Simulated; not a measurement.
**One structure in several materials: (110) film, 5 layers, bare**

These are PBE (plane waves to 420 eV, PAW) values and carry that method's errors.

Model cells with vacuum, each cut from its own PBE crystal and relaxed in the symmetry of the start; in-plane lattice held, smallest surface cell. Spin was allowed only where a name says so.

No spin-orbit coupling.

```
material              gap (eV)
------------------  ----------
AlAs (zinc blende)        0.82
AlP (zinc blende)   (withheld)
AlSb (zinc blende)        0.58
ZnTe (zinc blende)  (withheld)
```

Question: Complete the blanks.

Answer: 
- AlP (zinc blende), gap (eV): 1.05
- ZnTe (zinc blende), gap (eV): 1.61
